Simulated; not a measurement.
A thermal frame of CaF2 (fluorite type), cell Ca32F64, with the crystal as the starting point [in the run: the framework stayed ordered while some atoms moved; mean temperature 1271 K (target 1270 K); density 2.68 g/cm³, volume +19 % from the start crystal's], from MD with PBE at 1270 K. DFT level: PBE (plane waves, PAW).

```yaml
plane_wave_cutoff: 420 eV
k-points: Γ only
Fermi-Dirac width: 0.109 eV
spin: not polarised; no spin-orbit coupling
```

A check of the k-sampling: on the last frame of the same run a denser mesh moved the PBE forces by 0.001 eV/Å rms, the static pressure by -0.01 GPa and the free energy by 0 meV/atom.

```xyz
96
Lattice="11.5736 0.0000 0.0000 0.0000 11.5736 0.0000 0.0000 0.0000 11.5736" Properties=species:S:1:pos:R:3 pbc="T T T"
F      0.7480     3.2208     4.3216
F      0.5238     0.1789     4.0300
F      0.7991     1.5089     1.4194
F     -1.8150     3.7938    -2.3772
F      1.2078     4.0945     0.9726
F      3.7642     0.9776     1.0818
F      3.7515     1.1581     4.2107
F      3.9376     3.8594     3.9173
Ca    -1.0219    -0.3043    -0.9116
Ca    -0.7015     1.9580     2.8347
Ca     2.0717    -0.6735     2.5251
Ca     1.9621     2.3400    -0.2636
F      0.9533     3.8247     9.6355
F     -1.3502     6.9428    10.1350
F      1.0974     0.5470     7.1625
F      0.9059     3.2405     7.0200
F      3.2181     4.1342     6.2399
F      4.0360     0.9506     7.0206
F      3.1102     0.6778    10.3056
F      3.7710     4.0014    12.4005
Ca    -0.1764    -0.7598     5.8395
Ca    -0.6501     2.2466     7.8458
Ca     2.4967    -0.6552     8.4905
Ca     2.4418     2.2020     5.7652
F      0.9335     9.2499     3.8416
F      0.5111     6.6460     3.7921
F      1.3056     7.1566     0.9236
F      0.4407    10.1578     1.1524
F      3.2966     9.7994     1.2178
F      4.0391     6.8922     1.2995
F      3.3620     6.6530     3.9075
F      3.4238    10.1902     3.9768
Ca    -0.7321     5.1670    -0.5232
Ca    -0.4469     8.6397     2.2818
Ca     2.1793     5.3397     2.5292
Ca     2.0898     7.7716    -1.0031
F      0.4347    12.5485     9.8847
F      0.6890    10.0085     9.6921
F      0.5908     6.1670     6.5075
F      1.0369     8.9946     6.5024
F      4.4709     9.9516     7.2916
F      4.2808     7.1661     6.5300
F      4.0440     6.2336     9.7686
F      3.8208     9.0399     9.6216
Ca    -0.4895     4.8214     5.0272
Ca    -0.5088     7.5957     8.0024
Ca     2.5921     4.9519     8.3159
Ca     2.1175     7.6341     5.4211
F      6.8484     4.5034     4.1122
F      6.7104     1.3105     3.2729
F      6.7687     0.5433     0.3270
F      6.6493     3.5436     1.0508
F      9.7307     0.9877     0.8777
F      9.2189    -2.0008     1.1320
F      9.2934     0.8943     3.7698
F      9.7123     3.8142     3.4367
Ca     5.1962    -0.3708    -0.4578
Ca     4.8588     2.4260     2.4535
Ca     8.1367    -0.6061     2.4844
Ca     8.1159     2.2861    -0.0570
F      3.5762     3.0820     9.1242
F      6.8296     3.4739     9.8288
F      6.7392     0.6590     6.0945
F      6.9107     3.2792     6.8670
F      9.6772     3.1629     5.9939
F     10.1608     0.5310     7.5221
F      8.6213     1.0756     9.4042
F     12.5802     6.4770     9.2586
Ca     5.1158    -0.6490     5.2206
Ca     5.4882     2.2844     8.3212
Ca     8.2149    -0.4847     8.1093
Ca     7.8677     2.4500     5.0191
F      6.5896     9.7101     4.1516
F      6.3836     7.3593     3.6240
F      7.0455     6.1054     1.2987
F      6.3443     9.7686     1.0874
F      9.5882     9.5248    -2.4861
F      9.6561     3.7809     0.3810
F      9.4084     6.4768     4.6090
F      9.7714     9.6600     3.9138
Ca     5.5375     5.2154    -0.2380
Ca     4.8843     8.6435     2.3006
Ca     8.3396     5.5352     2.8702
Ca     8.4172     7.9486    -0.2504
F      6.0046    12.0570     9.2235
F      7.4491     6.1349     9.9134
F      6.8761     6.2957     6.3420
F      7.3669     9.5420     6.8840
F     10.3361     9.0823     6.4335
F      9.8456     5.7508     7.2936
F      9.5869     6.9288    13.2037
F      6.8867     8.8958     9.8541
Ca     4.8749     5.5252     5.0647
Ca     5.5548     8.4621     8.2359
Ca     8.2374     4.8783     8.3178
Ca     8.4083     8.2070     5.3051
```

Forces from the machine-learned potential CHGNet 0.3.0 on some atoms (eV/Å):

```
atom              Fx Fy Fz
----  --------------------
F15    0.764 -0.209 -0.494
F44     -0.594 0.412 0.379
Ca46   -0.688 0.122 -0.361
F50   -0.295 -0.070 -0.205
F62   -0.386 -0.031 -0.030
Ca96   -0.905 0.307 -0.056
```

**Question.** Give the DFT forces on the same atoms (eV/Å), the static pressure (no kinetic part), the Kohn-Sham gap at the supercell's Γ point.

**Answer.** 
```json
[
 {"atom": "F15", "Fx Fy Fz": "0.691 -0.184 -0.575"},
 {"atom": "F44", "Fx Fy Fz": "-0.692 0.373 0.282"},
 {"atom": "Ca46", "Fx Fy Fz": "-0.786 0.089 -0.439"},
 {"atom": "F50", "Fx Fy Fz": "-0.223 -0.086 -0.167"},
 {"atom": "F62", "Fx Fy Fz": "-0.462 0.021 -0.067"},
 {"atom": "Ca96", "Fx Fy Fz": "-1.146 0.360 -0.065"}
]
```
- static pressure (no kinetic part) = -0.87 GPa
- Kohn-Sham gap at the supercell's Γ point = 4.44 eV
